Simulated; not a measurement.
This input is the reference run, InAs in the zinc blende structure (space group F-43m, No. 216), computed with PBE/PAW, no spin-orbit coupling:

Input:
```yaml
crystal:
  lattice:
    - [0, 3.0931682144, 3.0931682144]
    - [3.0931682144, 0, 3.0931682144]
    - [3.0931682144, 3.0931682144, 0]
  atoms:
    - { symbol: In, position: [0, 0, 0] }
    - { symbol: As, position: [0.25, 0.25, 0.25] }
basis: { ecutwfc: 420, ecutrho_ratio: 4, xc_grid: 2, fft_grid_basis: typed }
kpoints: { mp_grid: { grid: [9, 9, 9] } }
hamiltonian:
  xc: pbe
  dispersion: none
  pseudopotentials: { kind: paw }
scf: { occupations: { method: fermi_dirac, width: 0.05 }, convergence: { dr2_threshold: 0.0000000002 } }
output: { forces: true, stress: true }
checkpoint: { write: state.ck, write_every: 1000 }
```

Write the input for this change: biaxial strain −1.50 %, plane normal [001], relaxed out of plane (Cartesian); in-plane vectors clamped, the third vector and the atoms free.


Input:
```yaml
crystal:
  lattice:
    - [4.3087844329, 0, 0]
    - [0, 4.3087844329, 0]
    - [2.1543922165, -2.1543922165, 3.116366976]
  atoms:
    - { symbol: In, position: [0, 0, 0] }
    - { symbol: As, position: [0.75, 0.75, 0.5] }
basis: { ecutwfc: 420, ecutrho_ratio: 4, xc_grid: 2, fft_grid_basis: typed }
kpoints: { mp_grid: { grid: [9, 9, 9] } }
hamiltonian:
  xc: pbe
  dispersion: none
  pseudopotentials: { kind: paw }
scf: { occupations: { method: fermi_dirac, width: 0.05 } }
relax: { f_tol: 0.005, max_steps: 50, cell: { stress_tol: 0.01, fix: [a, b, gamma] } }
output: { forces: true, stress: true }
checkpoint: { write: state.ck, write_every: 1000 }
```
This is the input that was run; other choices of cell and start would serve too.

Whether these cells are dynamically stable was not tested. All final runs are without spin polarisation.
